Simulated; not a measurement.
A dielectric-response calculation of NaHO (Cmcm, 6 atoms in the cell) with the program.

Level of theory: LDA (PW92), default PAW files made with PBE (plane waves).

```
NaHO
1.0
    1.67924    -5.43491     0.00000
    1.67924     5.43491     0.00000
    0.00000     0.00000     3.34308
Na H O
2 2 2
Direct
  0.33931   0.66069   0.25000
  0.66069   0.33931   0.75000
  0.04196   0.95804   0.25000
  0.95804   0.04196   0.75000
  0.86953   0.13047   0.75000
  0.13047   0.86953   0.25000
```

Reference input (self-consistent single point, DFT, LDA (PW92), plane waves, default PAW files made with PBE): basis.ecutwfc = 420 eV; kpoints.mp_grid.grid = 8 8 7; hamiltonian.xc = lda; hamiltonian.pseudopotentials = {kind: paw} (the program's default PAW files); scf.occupations.method = fixed. This run's input differs from it in these lines:

Input:
```diff
@@ -17,3 +17,3 @@
   mp_grid:
-    grid: [8, 8, 7]
+    grid: [4, 4, 4]
 hamiltonian:
@@ -25,6 +25,4 @@
     method: fixed
-output:
-  forces: true
-  eigenvalues: true
-  stress: true
+dielectric:
+  field_mesh: kpoints
```

Log, with long lists cut:

```
SCF iter   1: F=—  HF=-4078.053678 eV  |F-HF|=—  |Δ(HF+E_count)|=         —  Δρ=1.45e-2  dr2=1.03e-1  ethr=1.77e-3  ⟨swp⟩=4.2  Hψ=3068  notcnv=0  defer=133
all-band conjugate gradients solve this SCF's bands
preconditioner: auto → none
SCF iter   2: F=—  HF=-4078.021864 eV  |F-HF|=—  |Δ(HF+E_count)|=   3.18e-2  Δρ=7.94e-3  dr2=2.18e-2  ethr=3.22e-4  ⟨swp⟩=2.0  Hψ=1387  notcnv=0  defer=142
SCF iter   3: F=—  HF=-4078.015674 eV  |F-HF|=—  |Δ(HF+E_count)|=   6.19e-3  Δρ=2.26e-3  dr2=2.51e-3  ethr=6.81e-5  ⟨swp⟩=2.0  Hψ=1101  notcnv=0  defer=144
   [... lines left out ...]
SCF iter   5: F=—  HF=-4078.014882 eV  |F-HF|=—  |Δ(HF+E_count)|=   6.56e-5  Δρ=1.12e-4  dr2=6.11e-6  ethr=6.09e-7  ⟨swp⟩=2.7  Hψ=1044  notcnv=0  defer=52
SCF iter   6: F=—  HF=-4078.014882 eV  |F-HF|=—  |Δ(HF+E_count)|=   4.03e-8  Δρ=2.28e-5  dr2=1.50e-7  ethr=1.91e-8  ⟨swp⟩=2.9  Hψ=1329  notcnv=0  defer=51
SCF iter   7: F=—  HF=-4078.014881 eV  |F-HF|=—  |Δ(HF+E_count)|=   8.61e-7  Δρ=2.61e-6  dr2=1.95e-9  ethr=4.70e-10  ⟨swp⟩=2.2  Hψ=993  notcnv=0  defer=51
SCF iter   8: F=-4078.014881 eV  HF=-4078.014881 eV  |F-HF|=1.18e-11  |Δ(HF+E_count)|=  2.48e-10  Δρ=5.16e-7  dr2=5.22e-11  ethr=1.00e-12  ⟨swp⟩=7.2  Hψ=3651  notcnv=0
SCF 1 converged in 8 iterations: F = -4078.014881 eV  dr2 = 5.22e-11
DFPT response loops at Γ: preconditioner auto → Resta (q_TF=auto, 2.450 Å⁻¹)  ε∞=4.5 (no band partly filled) …
   [... lines left out ...]
WARN: field response: the 4×4×4 k-mesh looks too coarse for the field response at k = (0.0000, 0.0000, 0.0000), direct gap 2.928 eV …
Free energy (F): -4078.014881 eV
Fermi energy:    1.871333 eV
   [... lines left out ...]
         0.00000   -1.23513   -0.00000
        -0.00000   -0.00000   -1.45529
    site 5:
        -1.28295   -0.00000    0.00000
         0.00000   -1.23513   -0.00000
        -0.00000   -0.00000   -1.45529
  Z* charge neutrality: 2.745e-5 e pre-enforcement
  k-mesh period / interband length: 13.4 Å / 1.20 Å = 11.14 at k = (0.0000, 0.0000, 0.0000), direct gap 2.928 eV — UNDER 14: by this measure the k-mesh is too coarse for the response
```

The run converged in 8 iterations. 

Summary of the result:
- Free energy E − TS (on the zero of these files): -4078.0149 eV
- Top of the valence band (on the code's own zero): 1.87 eV
- Gap on the k-point mesh: 2.93 eV
- ε∞ at this k-point mesh, which may be far from converged in small-gap cells (xx, yy, zz): 2.38, 2.39, 2.52
- Born charges at this mesh (mean of the diagonal, e): Na 1.02, Na 1.02, H 0.31, H 0.31, O -1.32, O -1.32

The starting cell comes from a database of computed structures (which also holds hypothetical and non-ambient phases and stackings), without a prior relaxation at this level. Its lattice was rescaled by up to half a per cent.
